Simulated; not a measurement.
## OH on the 1x1 (101) surface of tetragonal ZrO2 (a metastable polymorph) (cut with top plane O), one in a 2x1 cell, started at the site 'hollow O-O-O-Zr-Zr over O at depth 1.8 Å'

Host crystal: tetragonal ZrO2, with a band gap (PBE, scalar-relativistic without spin-orbit coupling).

All values below come from PBE (plane waves to 420 eV, PAW).

Model: 38-atom slab, 7.6 Å thick at the start under the adsorbate (thin: gaps and levels are the slab's own), 3x3x1 mesh, Fermi-Dirac 0.01 eV, dipole correction, 16 atoms held, the rest relaxed; no symmetry held; spin-polarised, ending with about 1.0 μB a cell; orders that need a larger cell were not tried, no spin-orbit, no U, no dispersion correction. At the end it is bonded to Zr. In PBE this state lies 0.03 eV over the lowest of the starts that converged ('over O at depth 1.5 Å').

```yaml
energy of the end state, in which the adsorbate broke or entered a bond of the host, against H2O(g) − ½ H2(g): 1.46 eV
change_of_the_step_from_the_bottom_to_the_top_vacuum_level_against_the_clean_slab: -0.070 eV
energy_released_by_relaxation: 2.60 eV
height of the binding atom over the mean of the host atoms within 0.3 Å of the top one: 89.8 pm
magnetic_moment_of_the_cell: 1.00 μB
largest_move_of_a_host_atom: 0.59 Å
note: in the relaxation the adsorbate left its starting site by 1.7 Å
cost: around 30 core-minutes (rough)
```

A negative adsorption energy means that the adsorbate is more stable on the surface than in its reference.
